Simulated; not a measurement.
A constructed model of the (0001) surface of hcp Co, ferromagnetic, a pseudomorphic layer of Cr in the other hollow (bottom of the slab: a bare face, its two planes held)

Computed with PBE (plane waves to 420 eV, PAW).

Set-up: 7 atoms, 12.4 Å thick at the start with caps and adatoms (thin: gaps and levels are the slab's own); mesh 17x17x1; 0.1 eV smearing; dipole correction on; 2 atoms held, the rest relaxed; symmetry of the start imposed; spin-polarised, started with Cr at 3 μB parallel to Co, which it did not keep: Cr ended at about −0.25 μB, opposite to Co, and the cell at about 8.9 μB, so another magnetic state may lie lower; orders that need a larger cell were not tried, no spin-orbit, no U. In PBE it lies 0.02 eV a 1x1 cell over the lowest computed structure of the same composition (a pseudomorphic layer of Cr in the host's stacking, spin-polarised start).

```
Property                                                       Result
-----------------------------  --------------------------------------
work function of the top face                                 5.33 eV
energy released by relaxation                                 0.27 eV
magnetic moment of the cell                                   8.89 μB
cost                           about 10 core-minutes (a rough figure)
```
